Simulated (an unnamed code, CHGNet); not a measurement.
LiH (rock salt), {111} plane, cut in the gap of 1.16 Å between H and Li layers, slip along 1/2<110>

One fault in a tilted periodic cell of 12 layers (13.881 Å high, held); atoms relax along the normal alone, which with the held height raises the peaks somewhat. Slip vector 2.833 Å long. Levels: PBE (unnamed code, plane waves, PAW) and the machine-learned potential CHGNet 0.3.0.

Spin-orbit coupling is left out.

```json
[
 {"fraction of slip": "0.000", "CHGNet γ (mJ/m²)": "0", "PBE γ (mJ/m²)": "0"},
 {"fraction of slip": "0.083", "CHGNet γ (mJ/m²)": "13", "PBE γ (mJ/m²)": "63"},
 {"fraction of slip": "0.167", "CHGNet γ (mJ/m²)": "41", "PBE γ (mJ/m²)": "?"},
 {"fraction of slip": "0.250", "CHGNet γ (mJ/m²)": "105", "PBE γ (mJ/m²)": "408"},
 {"fraction of slip": "0.333", "CHGNet γ (mJ/m²)": "149", "PBE γ (mJ/m²)": "?"},
 {"fraction of slip": "0.417", "CHGNet γ (mJ/m²)": "184", "PBE γ (mJ/m²)": "679"},
 {"fraction of slip": "0.500", "CHGNet γ (mJ/m²)": "198", "PBE γ (mJ/m²)": "717"},
 {"fraction of slip": "0.583", "CHGNet γ (mJ/m²)": "184", "PBE γ (mJ/m²)": "679"},
 {"fraction of slip": "0.667", "CHGNet γ (mJ/m²)": "149", "PBE γ (mJ/m²)": "?"},
 {"fraction of slip": "0.750", "CHGNet γ (mJ/m²)": "105", "PBE γ (mJ/m²)": "408"},
 {"fraction of slip": "0.833", "CHGNet γ (mJ/m²)": "41", "PBE γ (mJ/m²)": "?"},
 {"fraction of slip": "0.917", "CHGNet γ (mJ/m²)": "13", "PBE γ (mJ/m²)": "63"}
]
```

Some entries are withheld; supply them.


- 0.167, PBE γ (mJ/m²): 220
- 0.333, PBE γ (mJ/m²): 572
- 0.667, PBE γ (mJ/m²): 572
- 0.833, PBE γ (mJ/m²): 220

At the PBE peak CHGNet gives 28 % of the PBE energy.
